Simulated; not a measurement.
# Antifluorite K₂Se

The numbers are results of dielectric-dependent PBEsol hybrid (plane waves, PAW), not measurements.

Run with plane-wave cutoff 460 eV, 6×6×6 k mesh, Fermi–Dirac smearing 0.01 eV, scalar-relativistic PAW data made under PBE.

Cell (relaxed with PBEsol):

Space group Fm-3m (No. 225); a = 7.610 Å, b = 7.610 Å, c = 7.610 Å, α = 90.00°, β = 90.00°, γ = 90.00°

```
atom  site  symmetry       x       y       z
----  ----  --------  ------  ------  ------
K       8c      -43m  0.2500  0.2500  0.2500
Se      4a      m-3m  0.0000  0.0000  0.0000
```
(The calculation used a cell of 3 atoms; values per cell refer to that cell.)

- band gap: 3.96 eV (on the SCF k mesh) (indirect)
- smallest direct gap on the k points sampled: 4.10 eV

Spin–orbit coupling is not included.

Computed values are for the static lattice.

It cost about 4 core-minutes (a rough figure) of CPU time.
